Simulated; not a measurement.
System: A15 V3Si (cubic form, which distorts at low temperature). Method: r²SCAN+rVV10 (PAW).

Settings: plane-wave cutoff 560 eV, 12×12×12 k mesh, Fermi–Dirac smearing 0.05 eV, no spin polarisation, scalar-relativistic PAW data made under PBE.

Equation-of-state points:

```
V (Å³/atom)  E − E_lowest (meV/atom)  P (GPa)
-----------  -----------------------  -------
11.953                         32.96    14.54
12.207                         14.17     9.22
12.462                          3.44     4.39
12.716                          0.00     0.01
12.970                          3.18    -3.95
13.225                         12.35    -7.55
13.479                         26.95   -10.80
```

Question: Fit the third-order Birch–Murnaghan equation and give B0 and B′.

Answer: V0 = 12.717 Å³/atom, B0 = 208 GPa, B′ = 3.9 (fit to the energies at full precision).

Measured, for comparison: bulk modulus 171 GPa (300 K, not corrected to a static lattice, our sources range from 171 to 176; as tabulated in Lu and Klein (1997), arXiv:cond-mat/9704251); equilibrium volume per atom 13.18 Å³/atom (temperature not stated, not corrected to a static lattice; as tabulated in Zeng et al. (2023), arXiv:2309.11055). Computed (rounded) less measured: bulk modulus +22 % (+18 % to +22 % over the range), equilibrium volume per atom -3.5 %.

Note: symmetry holds this phase in the static calculation, where it need not be a minimum.

It cost around 11 core-minutes (rough) of CPU time.
